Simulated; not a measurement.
zinc blende InAs, (111) cell, strained to InSb (held in plane at the lattice of InSb): strain +7.26 and +7.26 % in plane, -3.73 % along the normal after relaxing.

```yaml
crystal:
  lattice:
    - [4.69247, 0.00000, 0.00000]
    - [-2.34624, 4.06380, 0.00000]
    - [0.00000, 0.00000, 10.31612]
  atoms:
    - { symbol: In, position: [0.00000, 0.00000, 0.99487] }
    - { symbol: As, position: [0.00000, 0.00000, 0.25513] }
    - { symbol: In, position: [0.33333, 0.66667, 0.32821] }
    - { symbol: As, position: [0.33333, 0.66667, 0.58846] }
    - { symbol: In, position: [0.66667, 0.33333, 0.66154] }
    - { symbol: As, position: [0.66667, 0.33333, 0.92179] }
```

Values marked by level come from PBE (plane waves to 420 eV, PAW); PBE with spin-orbit coupling (plane waves to 420 eV, PAW); HSE06 (plane waves to 420 eV, PAW). Geometries and values that name no level are of the first. Values not marked SOC have no spin–orbit coupling; PBE gaps are too small against experiment. Its k-point mesh 9×9×3, Fermi–Dirac width 0.01 eV. HSE06 ran on meshes of its own (6×6×2); its edges and gaps are taken over the mesh and over extra points off it, mostly where PBE has its edges. The mesh alone gives 0.48 eV, so the edges are sharp in k and the HSE06 gap below is an upper bound: a finer search could lower or close it.

All levels ran on one geometry.

```csv
level,mesh,gap (eV),valence edge over the mean potential (eV),conduction edge (eV)
PBE,9×9×3,"closed, bands overlapping by 0.2",–,–
HSE06,6×6×2,0.22,0.81,1.03
PBE+SOC,9×9×3,"closed, bands overlapping by 0.2",–,–
```
